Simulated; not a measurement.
The starting structures come from a database of crystals and need not be the phases stable at ambient conditions.

 Where the default PAW files enter, the runs use the earlier of the program's two default sets.

```yaml
crystal:
  lattice:
    - [3.24090, 0.00000, 0.00000]
    - [0.00000, 4.78800, 0.00000]
    - [0.00000, 0.00000, 4.86658]
  atoms:
    - { symbol: Sn, position: [0.50000, 0.50000, 0.50000] }
    - { symbol: Sn, position: [0.00000, 0.00000, 0.00000] }
    - { symbol: O, position: [0.00000, 0.70815, 0.32104] }
    - { symbol: O, position: [0.00000, 0.29185, 0.67896] }
    - { symbol: O, position: [0.50000, 0.20815, 0.17896] }
    - { symbol: O, position: [0.50000, 0.79185, 0.82104] }
```

Space group of this cell: Pnnm. The cell is taken as given; by r2SCAN its mean pressure is -8.3 GPa.

Calculation: r2SCAN (plane waves, PAW).

The current runs along the normal of the first two printed vectors; no spin-orbit coupling. Scaled by the factor s: all lengths (ions clamped). Meshes 10×6×6 and 10×6 across the current in all rows.

```csv
s,mean pressure (GPa),slowest mid-gap decay constant κ (1/Å)
0.98,4.0,0.209
1.00,-8.3,0.163
1.02,-17.2,?
```

Q: Take the slope of the slowest mid-gap decay constant κ against ln s from the two given rows, extrapolate to s = 1.02, and say what the run there gives.

A: Slope = (0.209 − 0.163) / ln 0.98 = -2.28 1/Å. The line gives 0.163 + (-2.28) × ln 1.02 = 0.118 1/Å. The run gives 0.121 1/Å, 0.003 1/Å over the line, 7 % of the predicted step.
